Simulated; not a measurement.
Starting geometry of a relaxation of a model of amorphous Si16O35 on silicon (001), as a relaxation without the moments of this run left it. It is a model cell: composition and starting density were chosen by hand.

```
CELL_PARAMETERS angstrom
      7.73575     0.00000     0.00000
      0.00000     7.73575     0.00000
      0.00000     0.00000    23.80243
ATOMIC_POSITIONS crystal
  Si 0.18640 0.22882 0.98894
  Si 0.48679 0.65622 0.89902
  Si 0.77806 0.23332 0.00194
  Si 0.77713 0.73455 0.98835
  Si 0.22682 0.89427 0.06638
  Si 0.22157 0.55791 0.07471
  Si 0.75755 0.97028 0.05346
  Si 0.71989 0.49002 0.04962
  Si 0.98353 0.96270 0.12179
  Si 0.96186 0.49436 0.12033
  Si 0.49116 0.97233 0.10967
  Si 0.48601 0.48964 0.11683
  Si 0.97908 0.22748 0.17147
  Si 0.96727 0.72546 0.18267
  Si 0.47550 0.22309 0.16893
  Si 0.48593 0.73534 0.17402
  Si 0.22455 0.21717 0.23096
  Si 0.23264 0.72145 0.23242
  Si 0.72569 0.21247 0.22694
  Si 0.71737 0.72285 0.23563
  Si 0.22343 0.96624 0.29171
  Si 0.22916 0.46728 0.28892
  Si 0.72325 0.97189 0.28886
  Si 0.71647 0.46033 0.28327
  Si 0.96942 0.94454 0.34907
  Si 0.96628 0.47713 0.34065
  Si 0.47679 0.96037 0.34719
  Si 0.47991 0.45169 0.34580
  Si 0.86839 0.21335 0.36634
  Si 0.85012 0.69710 0.39896
  Si 0.57954 0.20311 0.39432
  Si 0.53465 0.70304 0.39628
  Si 0.11291 0.70054 0.90859
  Si 0.71199 0.22715 0.51589
  Si 0.07998 0.32785 0.53171
  Si 0.73637 0.38703 0.79943
  Si 0.12722 0.09600 0.63581
  Si 0.51576 0.05349 0.79430
  Si 0.44317 0.91197 0.68861
  Si 0.53766 0.74014 0.79626
  Si 0.31455 0.61951 0.50926
  Si 0.76374 0.93865 0.60643
  Si 0.12958 0.00171 0.82698
  Si 0.50154 0.37942 0.94952
  Si 0.99322 0.33379 0.89058
  Si 0.95921 0.67417 0.52922
  Si 0.07697 0.26059 0.74823
  Si 0.56513 0.49209 0.59951
  O  0.65861 0.22828 0.94420
  O  0.31010 0.74470 0.92849
  O  0.32926 0.24864 0.93990
  O  0.41177 0.61375 0.57011
  O  0.41880 0.75449 0.73587
  O  0.97548 0.72457 0.96043
  O  0.47871 0.08530 0.72671
  O  0.81920 0.77731 0.56647
  O  0.86693 0.32079 0.75133
  O  0.12681 0.49439 0.89219
  O  0.16291 0.18416 0.57368
  O  0.04343 0.14598 0.86882
  O  0.88008 0.65322 0.46614
  O  0.12574 0.25470 0.68022
  O  0.06096 0.04014 0.76406
  O  0.27593 0.94966 0.64871
  O  0.06605 0.81540 0.85300
  O  0.93753 0.00357 0.63774
  O  0.98845 0.49202 0.56370
  O  0.18261 0.03425 0.01266
  O  0.20831 0.39398 0.02852
  O  0.66667 0.57725 0.78104
  O  0.58628 0.17484 0.46359
  O  0.61493 0.87447 0.65000
  O  0.15232 0.75624 0.51858
  O  0.64446 0.41192 0.53912
  O  0.98042 0.26900 0.96188
  O  0.33841 0.02170 0.83168
  O  0.59219 0.23988 0.81493
  O  0.82385 0.41641 0.86244
  O  0.43862 0.68935 0.45896
  O  0.64751 0.75456 0.93355
  O  0.91898 0.23517 0.49652
  O  0.23199 0.42350 0.49354
  O  0.68374 0.08730 0.56596
```

The numbers are results of PBE, scalar-relativistic without spin-orbit coupling (plane waves to 420 eV, PAW), not measurements. Sampling: a 2×2×1 Γ-centred mesh; Fermi-Dirac width 0.01 eV; collinear spin, started from moments on atoms (at the end a net moment of 1.0 μB). The cell may change along c alone.

Neighbours within Si-Si 2.60 Å, Si-O 2.00 Å, O-O 1.58 Å count as bonded. Two cations that share two anions don't count as bonded, nor two that share one unless they lie closer than Si-Si 2.38 Å.

### Question
What does the relaxation do?

### Answer
The energy falls by 3 meV/atom in 20 steps, and the largest force component goes from 0.28 to 0.026 eV/Å. The calculation finished and met its thresholds. The volume changes by +0.1 %, to 1426.5 Å³ (the energy change holds a step of up to some meV/atom where a fresh plane-wave basis is taken at the new cell). Stress components of up to 2.2 GPa stay. Mean coordination at one set of cut-offs (Si counts both Si and O neighbours; crystal and film together): Si 3.85 to 3.85, O 2.03 to 2.03.

### Question
Which 6 atoms move most, and how (Å, apart from the cell's own change and a common shift)?

### Answer

```tsv
atom	dx	dy	dz
O69	-0.16	-0.35	0.30
Si44	-0.13	0.11	0.18
O60	0.05	0.19	-0.13
O57	0.15	0.15	0.10
O68	-0.02	-0.17	-0.13
O49	-0.11	0.12	0.09
```
